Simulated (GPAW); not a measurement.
Worked example: self-consistent single point of Cs2O (R-3m, 3 atoms in the cell) in GPAW.

Computed with PBEsol, GPAW PAW datasets PBEsol (made by gpaw-setup) (plane waves; GPAW).

The change in words: lattice scaled by 0.98. Reference geometry:
```xyz
3
Lattice="2.0990 1.2118 6.6980 -2.0990 1.2118 6.6980 0.0000 -2.4237 6.6980" Properties=species:S:1:pos:R:3 pbc="T T T"
Cs     0.0000     0.0000     5.1818
Cs     0.0000     0.0000    14.9122
O      0.0000     0.0000     0.0000
```

Reference input (self-consistent single point, DFT PBEsol, plane waves, GPAW PAW datasets PBEsol (made by gpaw-setup)): mode = pw; ecut = 950 eV; xc = PBEsol; kpts = 8 8 8; mesh shift (steps) = 0 0 0; occupations.name = fixed-uniform; nbands = -8; convergence.density = 1e-05 e/electron; convergence.energy = 1e-05 eV/electron; convergence.bands = -6; symmetry.symmorphic = false; symmetry.tolerance = 0.0005. This run's input differs from it in these lines:

```diff
@@ -5,5 +5,5 @@
 atoms = Atoms(['Cs', 'Cs', 'O'],
-              cell=[[2.098965, 1.211838, 6.697997],
-                    [-2.098965, 1.211838, 6.697997],
-                    [0.000000, -2.423676, 6.697997]],
+              cell=[[2.056986, 1.187601, 6.564037],
+                    [-2.056986, 1.187601, 6.564037],
+                    [0.000000, -2.375202, 6.564037]],
               scaled_positions=[[0.257880, 0.257880, 0.257880],
```

Log, with long lists cut:

```
     iter     time        total  log10-change:
                         energy   eigst   dens
iter:   1 --:--:--   -14.272964   +0.65
iter:   2 --:--:--   -13.090121   -0.37  -0.95
iter:   3 --:--:--   -10.754003   -0.76  -0.99
iter:   4 --:--:--   -10.873775   -1.84  -1.18
iter:   5 --:--:--   -10.429754   -1.62  -1.25
   [... 2 lines left out ...]
iter:   8 --:--:--   -10.413109   -2.84  -2.12
iter:   9 --:--:--   -10.412062   -4.67  -2.38
iter:  10 --:--:--   -10.411319   -4.35  -2.41
iter:  11 --:--:--   -10.411269   -4.54  -2.69
iter:  12 --:--:--   -10.411142c  -4.97  -2.83
iter:  13 --:--:--   -10.411132c  -5.70  -3.02
iter:  14 --:--:--   -10.411094c  -5.32  -3.09
iter:  15 --:--:--   -10.411088c  -5.85  -3.41
iter:  16 --:--:--   -10.411091c  -6.62  -3.65
iter:  17 --:--:--   -10.411087c  -6.33  -3.68
iter:  18 --:--:--   -10.411087c  -6.92  -4.10
iter:  19 --:--:--   -10.411087c  -8.13c -4.29
iter:  20 --:--:--   -10.411087c  -9.09c -4.41
iter:  21 --:--:--   -10.411087c  -8.02c -4.46
iter:  22 --:--:--   -10.411087c  -8.90c -4.51
iter:  23 --:--:--   -10.411086c  -9.57c -4.58
iter:  24 --:--:--   -10.411086c  -9.13c -4.66
iter:  25 --:--:--   -10.411087c  -9.70c -4.76
iter:  26 --:--:--   -10.411086c  -8.73c -4.88
iter:  27 --:--:--   -10.411086c -10.32c -5.27c
Converged after 27 iterations.

Dipole moment: (0.000000, 0.000000, -0.000000) |e|*Ang

Energy contributions relative to reference atoms: (reference = -425464.105841)

Kinetic:         +9.558527
Potential:       -4.860957
External:        +0.000000
XC:             -15.280219
Entropy (-ST):   +0.000000
Local:           +0.171563
SIC:             +0.000000
--------------------------
Free energy:    -10.411086
Extrapolated:   -10.411086

Showing only first 2 kpts
 Kpt  Band  Eigenvalues  Occupancy
  0    10      4.95041    2.00000
  0    11      4.95042    2.00000
  0    12      6.73263    0.00000
  0    13      9.35239    0.00000

  1    10      4.94698    2.00000
  1    11      5.19928    2.00000
  1    12      7.77941    0.00000
  1    13      9.48635    0.00000

Fermi level: 6.17093

Gap: 1.123 eV
Transition (v -> c):
   [... lines left out ...]
Direct gap: 1.782 eV
Transition at: (s=0, k=0, n=11, [0.00, 0.00, 0.00])
Energy (eV): -10.411086

Forces in eV/Ang:
  0 Cs    0.00000    0.00000   -0.10028
  1 Cs    0.00000    0.00000    0.10028
  2 O    -0.00000    0.00000    0.00000

Stress tensor:
    -0.003562     0.000000    -0.000000
     0.000000    -0.003562    -0.000000
    -0.000000    -0.000000    -0.005320
Stress (GPa, Voigt): [-0.5706 -0.5706 -0.8524 -0.     -0.      0.    ]
```

The run converged in 27 iterations. GPAW prints stress with tension positive. Against the reference run the free energy goes down by 1.0 meV/atom, the largest force goes from 0.177 to 0.100 eV/Å and the gap on the mesh goes from 0.940 to 1.123 eV.

At such cutoffs GPAW's stress carries a finite-basis (Pulay) error, which enters relaxed cells too; its log prints stress with tension positive.

The starting cell comes from a database of computed structures (which also holds hypothetical and non-ambient phases and stackings), without a prior relaxation at this level. For this run, on top of that: lattice scaled by 0.98.

Cost on one core of a shared machine: roughly 5 min.
